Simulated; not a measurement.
Ag2O: pressure series

The reference is Ag2O (space group Pn-3m, No. 224; a = 4.812 Å).

Cell and atoms are relaxed at each pressure.

Levels (PAW): PBE (420 eV, spin-orbit coupling left out); PBEsol (420 eV, scalar-relativistic without spin-orbit coupling).

The base cell above is that of PBE; each level relaxes its own structures.

```
case              lattice parameter a, PBE  lattice parameter a, PBEsol
----------------  ------------------------  ---------------------------
pressure −2 GPa                    4.862 Å                      4.745 Å
pressure −1 GPa                    4.836 Å                      4.725 Å
pressure 0.3 GPa                   4.806 Å                      4.701 Å
pressure 0.7 GPa                   4.797 Å                      4.695 Å
pressure 1.5 GPa                   4.780 Å                      4.681 Å
pressure 3 GPa                     4.751 Å                      4.657 Å
pressure 5 GPa                     4.716 Å                      4.629 Å
pressure 7.5 GPa                   4.677 Å                      4.596 Å
pressure 10 GPa                    4.643 Å                      4.567 Å
```

PBE lies above PBEsol in every row, by 0.075 Å to 0.117 Å. They put the cases in the same order.

A case with no gap was solved on a k-mesh chosen for an insulator, which is coarse for it. Load acts through the strain it causes; cell and atoms are relaxed under it. Whether these cells are dynamically stable was not tested. Competing high-pressure phases were not computed. No Hubbard U is applied, and correlation can decide whether such a compound is a metal. All final runs are without spin polarisation.
